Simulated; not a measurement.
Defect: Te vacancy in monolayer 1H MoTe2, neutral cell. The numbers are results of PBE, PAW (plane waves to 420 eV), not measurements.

48-site cell at the relaxed PBE lattice, the Γ point alone, smearing 0.01 eV, spin-restricted, no finite-size correction. Static, classical nuclei. Spin-orbit coupling is left out. The charge state is imposed; whether it is stable for some Fermi level was not computed. Forms of the defect that were not tried may lie lower.

Barriers: single points on a 2×2×1 k-point mesh through Γ at the bands' geometries.

Relaxed starting cell (atoms counted from 1):

```xyz
47
Lattice="14.2205 0.0000 0.0000 -7.1103 12.3153 0.0000 0.0000 0.0000 20.0000" Properties=species:S:1:pos:R:3 pbc="T T T"
Mo     0.1071     1.9831     9.9231
Mo    -1.7775     5.1217    10.0250
Mo    -3.5728     8.2313    10.0248
Mo    -5.3485    11.4329     9.9229
Mo     3.4164     1.9831     9.9226
Mo     1.7617     5.0741     9.9808
Mo    -0.0285     8.2047    10.0191
Mo    -1.8445    11.3201     9.9805
Mo     7.0763     2.0460    10.0249
Mo     5.3009     5.1218    10.0249
Mo     3.5518     8.2046    10.0194
Mo     1.7616    11.3051    10.0193
Mo    10.6674     2.0461    10.0251
Mo     8.8721     5.1329    10.0476
Mo     7.0962     8.2313    10.0251
Mo     5.3677    11.3200     9.9811
Te     0.0397     3.9950    11.7883
Te    -1.7923     7.1863    11.8375
Te    -3.6399    10.3685    11.7881
Te     5.1920     1.0353    11.7882
Te     3.4835     3.9950    11.7880
Te     1.7615     7.1398    11.7991
Te    -0.0558    10.2873    11.7991
Te     8.8717     1.0267    11.8376
Te     7.0749     4.0954    11.8410
Te     5.3158     7.1862    11.8377
Te     3.5787    10.2873    11.7993
Te    12.5517     1.0354    11.7885
Te    10.6692     4.0954    11.8412
Te     8.8720     7.2082    11.8410
Te     7.1633    10.3687    11.7883
Te     1.7614     1.0281     8.0159
Te    -0.0306     4.0703     8.1816
Te    -1.8039     7.1795     8.2187
Te    -3.6100    10.2699     8.1814
Te     5.2928     1.0589     8.1811
Te     3.5542     4.0705     8.1813
Te     1.7617     7.1766     8.2169
Te    -0.0236    10.2688     8.2167
Te     8.8719     1.0401     8.2190
Te     7.0933     4.1061     8.2320
Te     5.3273     7.1796     8.2189
Te     3.5470    10.2689     8.2171
Te    12.4512     1.0588     8.1818
Te    10.6509     4.1059     8.2319
Te     8.8719     7.1869     8.2320
Te     7.1333    10.2698     8.1818
```

End state 1 differs by these moves (Å; atoms that move under 0.08 Å are left out):

```
atom  element     Δx     Δy     Δz
----  -------  -----  -----  -----
1          Mo  -0.09   0.06   0.10
4          Mo   0.06  -0.11   0.06
5          Mo   0.26   0.00   0.00
8          Mo   0.06   0.11  -0.06
9          Mo  -0.09  -0.06  -0.10
17         Te  -0.03   0.10   0.05
19         Te   0.15   0.00   0.00
20         Te  -3.29   0.00   0.00
21         Te   0.12   0.00   0.00
23         Te  -0.02   0.08  -0.01
24         Te  -0.11   0.01  -0.05
25         Te  -0.03  -0.10  -0.05
28         Te  -0.11  -0.01   0.05
31         Te  -0.02  -0.08   0.01
32         Te   0.03   0.03   0.17
35         Te   0.09   0.00   0.00
36         Te   0.03  -0.03  -0.17
```

### Question
Estimate the forward and backward barriers to end state 1 that PBE, PAW returns for this input.

### Answer
forward 1.62 eV, backward 1.62 eV; at the saddle point atom 20 has neighbours Mo at 2.58, Mo at 2.96, Mo at 2.99; Te at 2.97 Å. The saddle point's order was not checked, and it lies on a symmetry element of the cell, where a band can be held.
